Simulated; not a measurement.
The parent structure is Ge in the diamond structure (space group Fd-3m, No. 227; a = 5.700 Å). Axes: x, y, z lie along the cube axes.

Computed with DFT with PBE-D3(BJ), PAW potentials and a 420 eV plane-wave cutoff, without spin-orbit coupling.

One change was made to it. Results:

The band gap goes from zero to 0.39 eV; the electron mass (principal values) comes out as 0.080, 0.080, 1.7 mₑ; the energy grows by 40 meV/atom; the gap character becomes indirect, Γ → L (base: absent).

Question: What was done to the base?
A. uniaxial strain ε_xx = −0.47 %
B. isotropic strain −2.94 %
C. biaxial strain −0.29 %, plane normal [111]
D. 8 GPa uniaxial tension along x

Answer: B, isotropic strain −2.94 %. For comparison, the band gap in the other runs: uniaxial strain ε_xx = −0.47 % gives under 0.05 eV; biaxial strain −0.29 %, plane normal [111] gives zero; 8 GPa uniaxial tension along x gives zero.

Without a gap, the k-mesh and 0.05 eV smearing of these runs leave anisotropic stresses uncertain by several tenths of a GPa, and small strain energies with them. Effective masses come from finite differences of ±0.01 Å⁻¹. One number stands for values within 4 % of each other. Relaxations keep the symmetry that start and load share; stability was not tested. The base started in C2/m and relaxed to Fd-3m at this level. A zero or small gap at this level can be the functional's error rather than a property of the material. Labels are those of the standard path for the cell's own space group.
